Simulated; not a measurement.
**Response to strain in Be2C**

Take Be2C (space group Fm-3m, No. 225) as the base.

```
Be2C
1.0
    0.00000     2.15536     2.15536
    2.15536     0.00000     2.15536
    2.15536     2.15536     0.00000
Be C
2 1
Cartesian
  3.23304   3.23304   3.23304
  1.07768   1.07768   1.07768
  0.00000   0.00000   0.00000
```

Cartesian axes are those of the cell as printed.

Strains are applied to the cell and any free atomic positions relax; under biaxial strain the out-of-plane vector relaxes too.

The values are results of PBEsol, no spin-orbit coupling, not measurements.

Notes on the quantities. pressure: mean of the normal stresses, compression positive.

```json
[
 {"case": "base", "band gap": "1.08 eV", "pressure": "-0.01 GPa", "smallest direct gap": "4.12 eV", "shortest interatomic distance": "1.867 Å"},
 {"case": "biaxial strain −2.79 %, plane normal [001], relaxed out of plane", "band gap": "0.87 eV", "pressure": "12.37 GPa", "smallest direct gap": "3.98 eV", "shortest interatomic distance": "1.833 Å"},
 {"case": "biaxial strain −0.30 %, plane normal [001], relaxed out of plane", "band gap": "1.06 eV", "pressure": "1.20 GPa", "smallest direct gap": "4.10 eV", "shortest interatomic distance": "1.863 Å"},
 {"case": "biaxial strain +0.19 %, plane normal [001], relaxed out of plane", "band gap": "1.05 eV", "pressure": "-0.75 GPa", "smallest direct gap": "4.08 eV", "shortest interatomic distance": "1.869 Å"},
 {"case": "biaxial strain +4.25 %, plane normal [111], relaxed out of plane", "band gap": "0.94 eV", "pressure": "-12.50 GPa", "smallest direct gap": "3.59 eV", "shortest interatomic distance": "1.841 Å"},
 {"case": "uniaxial strain ε_yy = −2.43 %", "band gap": "0.72 eV", "pressure": "5.32 GPa", "smallest direct gap": "3.79 eV", "shortest interatomic distance": "1.852 Å"},
 {"case": "tensor shear ε_xy = −0.57 %", "band gap": "1.05 eV", "pressure": "0.03 GPa", "smallest direct gap": "3.97 eV", "shortest interatomic distance": "1.859 Å"}
]
```

Stability against distortions was not tested.
